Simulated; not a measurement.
Consider NaI in the rock salt structure (space group Fm-3m, No. 225; a = 6.5281 Å). Axes: x, y, z lie along the cube axes.

The values are results of Kohn–Sham DFT with the PBE functional, run with PAW and 420 eV plane waves, no spin-orbit coupling, not measurements.

Strains are applied to the cell and any free atomic positions relax.

One change was made to it. Results:

The energy stays essentially unchanged; the band gap falls by 0.01 eV (3.58 eV → 3.57 eV); the valence-band top at Γ (three highest levels, from the VBM) goes from 0.00, 0.00, 0.00 eV to 0.00, -0.01, -0.02 eV.

Question: Name the change that was made.
(A) tensor shear ε_xy = +1.43 %
(B) tensor shear ε_xy = +2.00 %
(C) tensor shear ε_xy = +1.71 %
(D) tensor shear ε_xy = +0.29 %

Answer: D, tensor shear ε_xy = +0.29 %. For comparison, the band gap in the other runs: tensor shear ε_xy = +1.43 % gives 3.51 eV; tensor shear ε_xy = +2.00 % gives 3.48 eV; tensor shear ε_xy = +1.71 % gives 3.50 eV.

Spin-orbit coupling, missing from the scalar runs, can matter with I. Gaps are Kohn–Sham eigenvalue differences; semilocal functionals usually give less than the measured gap. Whether these cells are dynamically stable was not tested.
